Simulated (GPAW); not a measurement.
## Several settings converged on Na (Im-3m, 1 atom in the cell)

```
CELL_PARAMETERS angstrom
     -2.14065     2.14065     2.14065
      2.14065    -2.14065     2.14065
      2.14065     2.14065    -2.14065
ATOMIC_POSITIONS crystal
  Na 0.00000 0.00000 0.00000
```

Base method: PBE, LCAO dzp, GPAW PAW datasets PBE (gpaw-data 1.0.1) (GPAW).

Base settings: mode = lcao; h = 0.2 Å; basis = dzp; xc = PBE; kpts = 4 4 4; mesh shift (steps) = 0 0 0; occupations.name = fermi-dirac; occupations.width = 0.1 eV; symmetry.symmorphic = false; symmetry.tolerance = 0.0005.

Core times come from one kind of shared machine, to one figure; runs under 30 s give none.

**The real-space grid spacing h**

The second cell is the first with its lattice scaled by 0.98.

The mesh stays at the base's, so the ladder's end is converged at best in this setting alone.

Only quantities that move along the ladder and can be compared are tabulated.

| h | free energy less the last step's (meV/atom) | energy of the compressed cell less the first (meV/atom) | core time / last (rough) |
|---|---|---|---|
| 0.316 Å | 49.86 | -4.55 | – |
| 0.224 Å | 5.31 | 3.67 | – |
| 0.172 Å | 1.05 | 3.88 | 0.3 |
| 0.141 Å | 0.24 | 4.01 | 0.7 |
| 0.129 Å | 0.00 | 4.01 | 1 |

Coarsest h that holds the energy of the compressed cell less the first within 0.2 meV/atom of the last step, with all finer ones: 0.172 Å, at about 0.3 of the last step's time; the step before is off by 0.34 meV/atom.

Coarsest h that holds the free energy within 0.5 meV/atom of the last step, with all finer ones: 0.141 Å; the step before is off by 1.0 meV/atom.

The energy difference between the two cells stays within 1 meV/atom of the last step's from 0.224 Å on, the total only from 0.141 Å on: much of the error is common to both cells and cancels.

**The setting basis**

Moved along: basis.

The second cell is the first with its lattice scaled by 0.98.

The mesh stays at the base's, so the ladder's end is converged at best in this setting alone.

The sets are ordered by size and need not be nested.

Only quantities that move along the ladder and can be compared are tabulated.

| basis (functions) | free energy less the last step's (meV/atom) | energy of the compressed cell less the first (meV/atom) |
|---|---|---|
| sz(dzp) (7) | 150.44 | 9.02 |
| szp(dzp) (10) | 110.80 | 4.10 |
| dz(dzp) (14) | 54.22 | 4.08 |
| dzp (17) | 0.00 | 3.88 |

Coarsest basis (functions) that holds the free energy within 5 meV/atom: not settled: the last two steps still differ by 54 meV/atom, over half the tolerance, so the ladder does not show it.

Coarsest basis (functions) that holds the energy of the compressed cell less the first within 1 meV/atom of the last step, with all finer ones: szp(dzp) (10); the step before is off by 5.1 meV/atom.

On the base run: the starting cell has typed, rounded lattice constants, without a prior relaxation at this level. Its lattice was rescaled by up to half a per cent. Values carry the incompleteness of an atom-centred basis. Without a gap this mesh is coarse (it stands for a supercell whose shortest vector is 15 Å).

Left out of this page: 11 runs of the series outside the window shown, repeating another row's setting, or not comparable.
